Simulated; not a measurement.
C on the In site in bixbyite In2O3

Method: PBE, PAW (plane waves to 420 eV). A 1×1×1 supercell of 80 sites was used; the energies come from a 2×2×2 Γ-centred sampling of its zone. Site at the start: the In(1,6-fold) site. Finite-size and sampling errors can reach tenths of an eV here. Levels are measured in PBE's own, too narrow, gap. Spin–orbit coupling is left out, which matters for these heavy elements. Each state is the lowest found from its start.

Formation energies E_f are those of the neutral cell. Chemical conditions: O-rich (Δμ(In) = -3.89 eV, Δμ(C) = -4.05 eV, bounded by CO2 (Pa-3); only phases computed here count, gases as isolated molecules at 0 K). Reference phases: C: graphite, In: tetragonal indium.

```tsv
charge	moment (μB)	point group	largest move off a lattice site (Å)	E_f, O-rich (eV)
+1	not spin-polarised	C1	1.20	–
0†	quenched	–	1.19	3.24
−1	not spin-polarised	C1	1.18	–
```

† Not settled in this cell, so no level is given: charge 0: a level filled in part. The electron beyond charge +1 sits in the host's conduction band, not on the defect. The Fermi level (9.93 eV) lies well above the pure host's conduction-band edge (8.99 eV), so band filling in this small cell makes E_f too high for a dilute defect, possibly by more than the tenths of an eV named above. At charge −1 two electrons sit in that band, so that row isn't a bound acceptor state either. In all three charge states carbon moves off the site to bind three oxygens at 1.27 to 1.32 Å, as in a carbonate group.

Point groups are those of the whole cell at tolerances of 0.03 and 0.1 Å ("near" where only the looser one holds); none is given for unsettled states.

Starting moments that weren't kept: charge 0 began with 1 μB and ended with 0.0.

All states together cost about 4 core-hours (a rough figure).
